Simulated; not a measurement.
A thermal frame of MoSi2 (C11b type), cell Si36Mo18, started from the crystal [in the run: it stayed crystalline; mean temperature 302 K (target 300 K); density 6.16 g/cm³], from MD with PBE at 300 K. The numbers are results of PBE (plane waves, PAW), not measurements.

```
Item                                               Value
-----------------  -------------------------------------
plane-wave cutoff                                 420 eV
k-points               2x2x2 mesh shifted by half a step
Fermi-Dirac width                               0.086 eV
spin               not polarised; no spin-orbit coupling
```

A check of the k-sampling: on the last frame of the same run a denser mesh moved the PBE forces by 0.044 eV/Å rms, the static pressure by 0.13 GPa and the free energy by 3 meV/atom.

```yaml
crystal:
  lattice:
    - [9.68170, 0.00000, 0.00000]
    - [0.00000, 9.68285, 0.00000]
    - [0.00000, 0.00000, 7.87995]
  atoms:
    - { symbol: Si, position: [0.17847, 0.16771, 0.14305] }
    - { symbol: Si, position: [0.01470, 0.00470, 0.31900] }
    - { symbol: Si, position: [0.00618, 0.01121, 0.65278] }
    - { symbol: Si, position: [0.17010, 0.17422, 0.83344] }
    - { symbol: Mo, position: [0.00968, 0.00422, 0.98255] }
    - { symbol: Mo, position: [0.17746, 0.17779, 0.48962] }
    - { symbol: Si, position: [0.17671, 0.51451, 0.14369] }
    - { symbol: Si, position: [0.01403, 0.34308, 0.32262] }
    - { symbol: Si, position: [0.00924, 0.33559, 0.65150] }
    - { symbol: Si, position: [0.18131, 0.50811, 0.80872] }
    - { symbol: Mo, position: [0.00967, 0.34900, 0.98324] }
    - { symbol: Mo, position: [0.18043, 0.50678, 0.48234] }
    - { symbol: Si, position: [0.18086, 0.83814, 0.16448] }
    - { symbol: Si, position: [0.00944, 0.67275, 0.31336] }
    - { symbol: Si, position: [0.00738, 0.67890, 0.64551] }
    - { symbol: Si, position: [0.17017, 0.84040, 0.82228] }
    - { symbol: Mo, position: [0.00257, 0.67731, 0.98421] }
    - { symbol: Mo, position: [0.18227, 0.83480, 0.49056] }
    - { symbol: Si, position: [0.50069, 0.17707, 0.13939] }
    - { symbol: Si, position: [0.34380, 0.01138, 0.32350] }
    - { symbol: Si, position: [0.34185, 0.01286, 0.65815] }
    - { symbol: Si, position: [0.51274, 0.16433, 0.81191] }
    - { symbol: Mo, position: [0.34732, 0.99723, 0.98205] }
    - { symbol: Mo, position: [0.50799, 0.16986, 0.48688] }
    - { symbol: Si, position: [0.51215, 0.50585, 0.15134] }
    - { symbol: Si, position: [0.34698, 0.34266, 0.31980] }
    - { symbol: Si, position: [0.34543, 0.33896, 0.64383] }
    - { symbol: Si, position: [0.50844, 0.50680, 0.81816] }
    - { symbol: Mo, position: [0.34249, 0.34012, 0.97937] }
    - { symbol: Mo, position: [0.50515, 0.50383, 0.48217] }
    - { symbol: Si, position: [0.51362, 0.84289, 0.15119] }
    - { symbol: Si, position: [0.34342, 0.67971, 0.32136] }
    - { symbol: Si, position: [0.34394, 0.66352, 0.65652] }
    - { symbol: Si, position: [0.50962, 0.83712, 0.81787] }
    - { symbol: Mo, position: [0.34615, 0.67464, 0.98267] }
    - { symbol: Mo, position: [0.51572, 0.84798, 0.49198] }
    - { symbol: Si, position: [0.85352, 0.16842, 0.15019] }
    - { symbol: Si, position: [0.67351, 0.00667, 0.32352] }
    - { symbol: Si, position: [0.67716, 0.00644, 0.64986] }
    - { symbol: Si, position: [0.83395, 0.18068, 0.82687] }
    - { symbol: Mo, position: [0.67837, 0.01118, 0.97847] }
    - { symbol: Mo, position: [0.84473, 0.17326, 0.47561] }
    - { symbol: Si, position: [0.84348, 0.50449, 0.14939] }
    - { symbol: Si, position: [0.68090, 0.33626, 0.31792] }
    - { symbol: Si, position: [0.67481, 0.33596, 0.63531] }
    - { symbol: Si, position: [0.83396, 0.50092, 0.81761] }
    - { symbol: Mo, position: [0.67257, 0.34372, 0.98574] }
    - { symbol: Mo, position: [0.84813, 0.50455, 0.48323] }
    - { symbol: Si, position: [0.83593, 0.85058, 0.14814] }
    - { symbol: Si, position: [0.66799, 0.67052, 0.31624] }
    - { symbol: Si, position: [0.67235, 0.67439, 0.64067] }
    - { symbol: Si, position: [0.84534, 0.83871, 0.81626] }
    - { symbol: Mo, position: [0.67592, 0.66917, 0.98250] }
    - { symbol: Mo, position: [0.85051, 0.83905, 0.48125] }
```

Question: Give the forces on all atoms (eV/Å), the static pressure (no kinetic part).

Answer: 
```json
[
 {"atom": "Si1", "Fx Fy Fz": "-0.004 0.625 0.616"},
 {"atom": "Si2", "Fx Fy Fz": "-0.033 -0.046 0.440"},
 {"atom": "Si3", "Fx Fy Fz": "0.230 -0.128 -0.445"},
 {"atom": "Si4", "Fx Fy Fz": "0.522 0.141 -1.176"},
 {"atom": "Mo5", "Fx Fy Fz": "0.212 0.634 0.473"},
 {"atom": "Mo6", "Fx Fy Fz": "-0.227 -1.129 -0.613"},
 {"atom": "Si7", "Fx Fy Fz": "0.104 -0.513 0.032"},
 {"atom": "Si8", "Fx Fy Fz": "0.049 -0.052 -0.403"},
 {"atom": "Si9", "Fx Fy Fz": "0.044 0.570 -0.115"},
 {"atom": "Si10", "Fx Fy Fz": "-0.807 -0.079 0.936"},
 {"atom": "Mo11", "Fx Fy Fz": "-0.021 -1.342 0.104"},
 {"atom": "Mo12", "Fx Fy Fz": "-0.426 0.246 -0.082"},
 {"atom": "Si13", "Fx Fy Fz": "-0.332 0.009 -1.393"},
 {"atom": "Si14", "Fx Fy Fz": "-0.126 0.036 0.444"},
 {"atom": "Si15", "Fx Fy Fz": "0.221 -0.800 0.254"},
 {"atom": "Si16", "Fx Fy Fz": "0.595 -0.362 0.020"},
 {"atom": "Mo17", "Fx Fy Fz": "1.143 -0.280 -0.027"},
 {"atom": "Mo18", "Fx Fy Fz": "-0.451 1.206 -0.455"},
 {"atom": "Si19", "Fx Fy Fz": "0.770 -0.311 0.406"},
 {"atom": "Si20", "Fx Fy Fz": "0.017 -0.380 0.089"},
 {"atom": "Si21", "Fx Fy Fz": "-0.250 -0.637 -0.646"},
 {"atom": "Si22", "Fx Fy Fz": "-0.273 0.916 0.670"},
 {"atom": "Mo23", "Fx Fy Fz": "-0.763 1.408 0.768"},
 {"atom": "Mo24", "Fx Fy Fz": "0.223 0.641 -0.677"},
 {"atom": "Si25", "Fx Fy Fz": "-0.412 0.073 -0.386"},
 {"atom": "Si26", "Fx Fy Fz": "-0.616 -0.127 -0.388"},
 {"atom": "Si27", "Fx Fy Fz": "-0.261 -0.134 0.634"},
 {"atom": "Si28", "Fx Fy Fz": "0.329 -0.266 0.158"},
 {"atom": "Mo29", "Fx Fy Fz": "-0.021 -0.149 0.434"},
 {"atom": "Mo30", "Fx Fy Fz": "1.058 0.622 0.076"},
 {"atom": "Si31", "Fx Fy Fz": "-0.148 -0.168 -0.295"},
 {"atom": "Si32", "Fx Fy Fz": "0.231 -0.561 0.200"},
 {"atom": "Si33", "Fx Fy Fz": "-0.044 0.989 -0.740"},
 {"atom": "Si34", "Fx Fy Fz": "0.157 0.021 0.181"},
 {"atom": "Mo35", "Fx Fy Fz": "-0.350 -0.301 0.451"},
 {"atom": "Mo36", "Fx Fy Fz": "-0.738 -1.418 -1.161"},
 {"atom": "Si37", "Fx Fy Fz": "-0.684 0.560 -0.191"},
 {"atom": "Si38", "Fx Fy Fz": "0.256 0.311 -0.344"},
 {"atom": "Si39", "Fx Fy Fz": "0.488 -0.055 -0.145"},
 {"atom": "Si40", "Fx Fy Fz": "0.690 -0.216 -0.504"},
 {"atom": "Mo41", "Fx Fy Fz": "-0.132 -0.596 0.760"},
 {"atom": "Mo42", "Fx Fy Fz": "0.003 -0.175 0.983"},
 {"atom": "Si43", "Fx Fy Fz": "-0.082 0.385 -0.014"},
 {"atom": "Si44", "Fx Fy Fz": "-0.208 0.100 -0.314"},
 {"atom": "Si45", "Fx Fy Fz": "0.076 0.422 0.789"},
 {"atom": "Si46", "Fx Fy Fz": "0.694 0.610 -0.158"},
 {"atom": "Mo47", "Fx Fy Fz": "0.233 -0.815 -0.288"},
 {"atom": "Mo48", "Fx Fy Fz": "-1.046 0.202 -0.056"},
 {"atom": "Si49", "Fx Fy Fz": "0.510 -1.080 -0.026"},
 {"atom": "Si50", "Fx Fy Fz": "0.859 0.207 0.325"},
 {"atom": "Si51", "Fx Fy Fz": "0.593 -0.170 0.405"},
 {"atom": "Si52", "Fx Fy Fz": "-0.407 -0.055 0.143"},
 {"atom": "Mo53", "Fx Fy Fz": "-0.266 0.921 0.160"},
 {"atom": "Mo54", "Fx Fy Fz": "-1.180 0.492 0.093"}
]
```
- static pressure (no kinetic part): -0.56 GPa
